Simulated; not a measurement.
An input for (SrTe)2/(PbTe)6 rock salt (001) superlattice on SrTe:

Input:
```yaml
crystal:
  lattice:
    - [4.7517576, 0.0, 0.0]
    - [0.0, 4.7517576, 0.0]
    - [0.0, 0.0, 26.064]
  atoms:
    - { symbol: Sr, position: [0.0, 0.0, 0.0] }
    - { symbol: Te, position: [0.5, 0.5, 0.0] }
    - { symbol: Sr, position: [0.5, 0.5, 0.1289134] }
    - { symbol: Te, position: [0.0, 0.0, 0.1289134] }
    - { symbol: Pb, position: [0.0, 0.0, 0.2552179] }
    - { symbol: Te, position: [0.5, 0.5, 0.2552179] }
    - { symbol: Pb, position: [0.5, 0.5, 0.3789134] }
    - { symbol: Te, position: [0.0, 0.0, 0.3789134] }
    - { symbol: Pb, position: [0.0, 0.0, 0.502609] }
    - { symbol: Te, position: [0.5, 0.5, 0.502609] }
    - { symbol: Pb, position: [0.5, 0.5, 0.6263045] }
    - { symbol: Te, position: [0.0, 0.0, 0.6263045] }
    - { symbol: Pb, position: [0.0, 0.0, 0.75] }
    - { symbol: Te, position: [0.5, 0.5, 0.75] }
    - { symbol: Pb, position: [0.5, 0.5, 0.8736955] }
    - { symbol: Te, position: [0.0, 0.0, 0.8736955] }
basis:
  ecutwfc: 420
  ecutrho_ratio: 4
  xc_grid: 2
kpoints:
  mp_grid: { grid: [7, 7, 2] }
hamiltonian:
  xc: pbe
  dispersion: none
  pseudopotentials: { kind: paw }
scf:
  n_extra_bands: 18
  occupations: { method: fermi_dirac, width: 0.01 }
output:
  forces: true
  stress: true
  eigenstates:
    kpoints:
      - [0, 0, 0]
      - [0, 0, 0.5]
      - [0.5, 0.5, 0]
      - [0.5, 0, 0]
      - [0, 0.5, 0]
    e_range: [-4.0, 6.0]
    localisation: true
relax:
  f_tol: 0.02
  max_steps: 60
  cell: { fix: [a, b, angles], stress_tol: 0.08 }
```

The numbers are results of PBE (plane waves to 420 eV, PAW), not measurements. No spin–orbit coupling. Its k-point mesh 7×7×2, Fermi–Dirac width 0.01 eV.

### Question
Write the closing report of this run, without the band table and long remarks, to eight decimals at most.

### Answer
```
SCF converged after 6 iterations
Free energy (F): -134378.275421 eV
Harris-Foulkes:  -134378.275421 eV  (|F-HF|=2.33e-10)
Internal energy: -134378.275421 eV  (E = F + TS)
E sigma→0 (E₀):  -134378.275421 eV
Fermi energy:    7.600344 eV
--- Per-component energies (eV) ---
  E_band       = -2872.210595
  E_kinetic    = 3646.600476
  E_local      = -20401.639494  (includes V_loc(G=0)·N_el)
  E_nonlocal   = 22.169765
  E_hartree    = 10461.593103
  E_xc         = -2662.939495
  E_vxc        = -1947.238490  (∫ρ·V_xc dr)
  E_paw        = -105113.060959  (= ΣΔE_a)
  E_vpaw       = -5115.287784  (= ΣTr[D̂ρ^β])
  E_aug_tail   = -0.001178  (compensation charges beyond the density's cutoff)
  E_ewald      = -20330.997641
  E_smearing   = 0.000000  (= −TS)
  E_closure    = 0.000000  (closes the sum)
  Σ components = -134378.275421   (vs F -134378.275421, Δ=0.00e0)
--- Forces (eV/Å), atoms counted from 1 ---
  atom   1  Sr     0.00000000     0.00000000    -0.00428160
  atom   2  Te     0.00000000     0.00000000     0.00028852
  atom   3  Sr     0.00000000     0.00000000     0.00428160
  atom   4  Te     0.00000000     0.00000000    -0.00028852
  atom   5  Pb     0.00000000     0.00000000     0.00461387
  atom   6  Te    0.00000000     0.00000000     0.00091274
  atom   7  Pb    0.00000000     0.00000000     0.00090667
  atom   8  Te     0.00000000     0.00000000     0.00174897
  atom   9  Pb     0.00000000     0.00000000    -0.00017461
  atom  10  Te    0.00000000     0.00000000     0.00048897
  atom  11  Pb     0.00000000     0.00000000     0.00017461
  atom  12  Te    0.00000000     0.00000000    -0.00048897
  atom  13  Pb    0.00000000     0.00000000    -0.00090667
  atom  14  Te     0.00000000     0.00000000    -0.00174897
  atom  15  Pb     0.00000000     0.00000000    -0.00461387
  atom  16  Te    0.00000000     0.00000000    -0.00091274
  max |Σ_I F_I| component: 9.76e-19 eV/Å
--- Stress (GPa, compression-positive) ---
       -1.605217      0.000000      0.000000
       0.000000      -1.605217       0.000000
       0.000000       0.000000      -0.039941
  P = ⅓ Tr σ = -1.0835 GPa (-10.835 kbar)
--- Relaxed structure (3 steps of the walk, 3 accepted, 1 SCFs on fresh bases) ---
  F+E_penalty+E_count = -134378.27542111 eV   max|allowed force component| = 4.614e-3 eV/Å   (the final SCF, on the basis selected at the relaxed cell)
  cell:  # Å, volume = 596.9194 Å³
    - [4.7517576, 0.0, 0.0]
    - [0.0, 4.7517576, 0.0]
    - [0.0, 0.0, 26.43669579]
  atoms:
    - { symbol: Sr, position: [0.0, 0.0, 0.00044151] }
    - { symbol: Te, position: [0.5, 0.5, 0.00064308] }
    - { symbol: Sr, position: [0.5, 0.5, 0.12847192] }
    - { symbol: Te, position: [0.0, 0.0, 0.12827035] }
    - { symbol: Pb, position: [0.0, 0.0, 0.25391164] }
    - { symbol: Te, position: [0.5, 0.5, 0.25465419] }
    - { symbol: Pb, position: [0.5, 0.5, 0.37855704] }
    - { symbol: Te, position: [0.0, 0.0, 0.37795052] }
    - { symbol: Pb, position: [0.0, 0.0, 0.50238193] }
    - { symbol: Te, position: [0.5, 0.5, 0.50259673] }
    - { symbol: Pb, position: [0.5, 0.5, 0.62653150] }
    - { symbol: Te, position: [0.0, 0.0, 0.62631670] }
    - { symbol: Pb, position: [0.0, 0.0, 0.75035639] }
    - { symbol: Te, position: [0.5, 0.5, 0.75096291] }
    - { symbol: Pb, position: [0.5, 0.5, 0.87500179] }
    - { symbol: Te, position: [0.0, 0.0, 0.87425923] }
```

Cost: about 8 core-minutes (a rough figure).
